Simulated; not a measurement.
Polymorphs of Os, PBEsol, DFPT electron-phonon coupling, linearised Boltzmann equation run with an electronic-structure code; geometry: relaxed with this functional, without spin-orbit coupling.
- P6_3/mmc, primitive cell of 2: a = 2.7297 Å, b = 2.7297 Å, c = 4.3061 Å, α = 90.00°, β = 90.00°, γ = 120.00°
- Fm-3m, primitive cell of 1: a = b = c = 2.7009 Å, α = β = γ = 60.00°

| Space group | volume per atom (Å³) | resistivity at 300 K | mean free path at 300 K | electron-phonon coupling λ | logarithmic mean phonon energy |
|---|---|---|---|---|---|
| P6_3/mmc | 13.9 | 7.2 μΩ·cm | 8.7 nm | 0.41 | 20 meV |
| Fm-3m | 13.9 | 7.3 μΩ·cm | ___ | 0.64 | ___ |

Task: Complete the blanks.

Result: 
- Fm-3m, mean free path at 300 K: 6.2 nm
- Fm-3m, logarithmic mean phonon energy: 17.5 meV

Metals; harmonic phonons alone scatter; means over directions. The mean free path is weighted by the current that each state carries. Halving the electron mesh moves these values by up to 3 %; q meshes are mostly untested. Spin-orbit coupling is left out.

Os (Fm-3m) is not the form stable at room temperature and pressure; it is a metastable, high-pressure, high- or low-temperature or hypothetical form. The missing spin-orbit coupling matters most for Os (Fm-3m), Os (P6_3/mmc).
